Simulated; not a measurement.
We consider zinc-blende NaCl (model structure), described by PBE-D4 (plane waves, PAW).

Settings: plane-wave cutoff 500 eV, 10×10×10 k mesh, gaussian smearing 0.02 eV, scalar-relativistic PAW data made under PBE.

Cell (relaxed at this level):

```xyz
2
Lattice="0.0000 3.0827 3.0827 3.0827 0.0000 3.0827 3.0827 3.0827 0.0000" Properties=species:S:1:pos:R:3 pbc="T T T"
Na     0.0000     0.0000     0.0000
Cl     1.5413     1.5413     1.5413
```

Question: What does this level give for the band gap?

Answer: 
- band gap = 4.95 eV (on the SCF k mesh)

Note: the cell keeps the symmetry of its start, so it can be a saddle point.

Computed values are for the static lattice.

A model structure was made by putting elements into a prototype or built by hand; it is no filed structure, need not be a known phase, and can be a saddle point held by its symmetry.
